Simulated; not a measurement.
Take ZnSiP$_{2}$ in the chalcopyrite structure (space group I-42d, No. 122; a = 5.353 Å, c = 10.445 Å) as the base. Axes: x, y, z lie along a, b, c of the conventional cell.

Computed with PBEsol/PAW, without spin-orbit coupling.

One thing is altered: uniaxial strain ε_zz = −0.75 %, all other strain components held at zero, atoms relaxed at fixed cell.

Task: Predict the stress tensor and what it implies for the stiffness.

Result: Stress of the strained cell less that of the base (GPa, compression positive):
```
   0.53    0.00    0.00
   0.00    0.53    0.00
   0.00    0.00    1.08
```

Then −Δσ_ii/ε with ε = -0.0075 gives relaxed-ion elastic constants: C33 ≈ 144 GPa, C13 ≈ 71 GPa and C23 ≈ 71 GPa.

Stability against distortions was not tested.
